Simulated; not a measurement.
Step 3 of the relaxation of Pt interstitial started as a split pair with Pt in fcc Pt, charge 0: positions (Å) and forces (eV/Å). Calculation: PBE, PAW (plane waves to 420 eV). 6×6×6 shifted k-points, no spin polarisation. The relaxation began from host sites. No random moves were made, so the site's symmetry is held. Other starts of this defect can end lower.

```
33
Lattice="7.9400 0.0000 0.0000 0.0000 7.9400 0.0000 0.0000 0.0000 7.9400" Properties=species:S:1:pos:R:3:forces:R:3 pbc="T T T"
Pt     0.0000     1.8815     1.8815    0.0000    0.0356    0.0356
Pt     2.1031     0.0000     2.2659   -0.2190    0.0000    0.1257
Pt     2.1031     2.2659     0.0000   -0.2190    0.1257    0.0000
Pt     0.0000     0.0000     3.9700    0.0000    0.0000    0.0000
Pt     0.0000     1.8815     6.0585    0.0000    0.0356   -0.0356
Pt     2.1031     0.0000     5.6741   -0.2190    0.0000   -0.1257
Pt     1.9107     2.0705     3.9700    0.1513   -0.0758    0.0000
Pt     0.0000     3.9700     0.0000    0.0000    0.0000    0.0000
Pt     0.0000     6.0585     1.8815    0.0000   -0.0356    0.0356
Pt     1.9107     3.9700     2.0705    0.1513    0.0000   -0.0758
Pt     2.1031     5.6741     0.0000   -0.2190   -0.1257    0.0000
Pt     0.0000     3.9700     3.9700    0.0000    0.0000    0.0000
Pt     0.0000     6.0585     6.0585    0.0000   -0.0356   -0.0356
Pt     1.9107     3.9700     5.8695    0.1513    0.0000    0.0758
Pt     1.9107     5.8695     3.9700    0.1513    0.0758    0.0000
Pt     3.9700     0.0000     0.0000    0.0000    0.0000    0.0000
Pt     3.9700     2.0363     2.0363    0.0000   -0.2653   -0.2653
Pt     5.8369     0.0000     2.2659    0.2190    0.0000    0.1257
Pt     5.8369     2.2659     0.0000    0.2190    0.1257    0.0000
Pt     3.9700     0.0000     3.9700    0.0000    0.0000    0.0000
Pt     3.9700     2.0363     5.9037    0.0000   -0.2653    0.2653
Pt     5.8369     0.0000     5.6741    0.2190    0.0000   -0.1257
Pt     6.0293     2.0705     3.9700   -0.1513   -0.0758    0.0000
Pt     3.9700     3.9700     0.0000    0.0000    0.0000    0.0000
Pt     3.9700     5.9037     2.0363    0.0000    0.2653   -0.2653
Pt     6.0293     3.9700     2.0705   -0.1513    0.0000   -0.0758
Pt     5.8369     5.6741     0.0000    0.2190   -0.1257    0.0000
Pt     3.9700     3.9700     3.9700    0.0000    0.0000    0.0000
Pt     3.9700     5.9037     5.9037    0.0000    0.2653    0.2653
Pt     6.0293     3.9700     5.8695   -0.1513    0.0000    0.0758
Pt     6.0293     5.8695     3.9700   -0.1513    0.0758    0.0000
Pt    -1.1725     0.0000     0.0000    0.8088    0.0000    0.0000
Pt     1.1725     0.0000     0.0000   -0.8088    0.0000    0.0000
```

The cell's energy here lies 0.15 eV above the relaxed end, reached after 7 steps.
